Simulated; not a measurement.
Results of LDA (PAW) for cubic perovskite PbTiO3 (cubic high-temperature phase).

Run with plane-wave cutoff 520 eV, 8×8×8 k mesh, Fermi–Dirac smearing 0.01 eV, no spin polarisation, scalar-relativistic PAW data made under PBE.

Equation-of-state points:

```csv
V (Å³/atom),E − E_lowest (meV/atom)
11.015,30.37
11.250,13.01
11.484,3.15
11.718,0.00
11.953,2.88
12.187,11.17
12.421,24.30
```

Estimate the bulk modulus and its pressure derivative from these points.

V0 = 11.719 Å³/atom, B0 = 206 GPa, B′ = 4.4 (fit to the energies at full precision).

Measured, for comparison: equilibrium volume per atom 12.14 Å³/atom (0 K, cubic phase extrapolated to 0 K; as tabulated in Bilc et al. (2008), arXiv:0805.0753). Computed (rounded) less measured: equilibrium volume per atom -3.5 %.

Note: the relaxation could not lower the start's symmetry, so the cell can be a saddle point above a distorted one.

Spin–orbit coupling is not included; it can shift volumes and moduli of such heavy elements.

Static lattice: no zero-point or thermal effects.

The program is a quantum-chemistry and plane-wave code.
